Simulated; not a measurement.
The reference is Rh in the fcc (Cu type) structure (space group Fm-3m, No. 225; relaxed with 0.1 eV smearing).

```
CELL_PARAMETERS angstrom
      0.00000     1.91608     1.91608
      1.91608     0.00000     1.91608
      1.91608     1.91608     0.00000
ATOMIC_POSITIONS crystal
  Rh 0.00000 0.00000 0.00000
```

Cartesian axes are those of the cell as printed.

Calculations: PBE, PAW, 420 eV (spin-orbit coupling left out), earlier PAW set.

Strains are applied to the cell and any free atomic positions relax; under biaxial strain the out-of-plane vector relaxes too.

One change was made to it. Results:

```csv
quantity,base,after
energy relative to the base (free energy F),0 meV/atom,+19 meV/atom
"pressure (mean of the normal stresses, compression positive)",0.0 GPa,-7.6 GPa
```

Which change produced these results?
(A) biaxial strain +3.46 %, plane normal [110], relaxed out of plane
(B) uniaxial strain ε_xx = +3.38 %
(C) strain tensor (xx, yy, zz, yz, xz, xy) = (−1.90, +1.29, −0.63, −1.44, −0.35, −1.73) %
(D) isotropic strain −1.04 %

B, uniaxial strain ε_xx = +3.38 %. For comparison, the energy relative to the base in the other runs: biaxial strain +3.46 %, plane normal [110], relaxed out of plane gives +51 meV/atom; isotropic strain −1.04 % gives +11 meV/atom; strain tensor (xx, yy, zz, yz, xz, xy) = (−1.90, +1.29, −0.63, −1.44, −0.35, −1.73) % gives +24 meV/atom.

A biaxial case was relaxed in a doubled cell and then solved in the primitive one. Stability against distortions was not tested. All final runs are without spin polarisation. Rh lies near a magnetic instability that expansion can trigger; it was not tested.
